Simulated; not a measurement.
Start from Sr in the fcc (Cu type) structure (space group Fm-3m, No. 225; a = 6.0289 Å). Axes: x, y, z lie along the cube axes.

Method: PBE, no SOC.

Strains are applied to the cell and any free atomic positions relax; under biaxial strain the out-of-plane vector relaxes too.

One change was made to it. Results:

| quantity | base | after |
|---|---|---|
| energy relative to the base (free energy F) | 0 meV/atom | +2.8 meV/atom |
| shortest interatomic distance | 4.263 Å | 4.157 Å |
| pressure (mean of the normal stresses, compression positive) | 0.0 GPa | 0.2 GPa |

Name the change that was made.
A. biaxial strain +0.50 %, plane normal [001], relaxed out of plane
B. biaxial strain −0.50 %, plane normal [001], relaxed out of plane
C. biaxial strain −2.00 %, plane normal [001], relaxed out of plane
D. biaxial strain −2.50 %, plane normal [001], relaxed out of plane

D, biaxial strain −2.50 %, plane normal [001], relaxed out of plane. For comparison, the shortest interatomic distance in the other runs: biaxial strain +0.50 %, plane normal [001], relaxed out of plane gives 4.260 Å; biaxial strain −2.00 %, plane normal [001], relaxed out of plane gives 4.178 Å; biaxial strain −0.50 %, plane normal [001], relaxed out of plane gives 4.242 Å.

Stability against distortions was not tested.
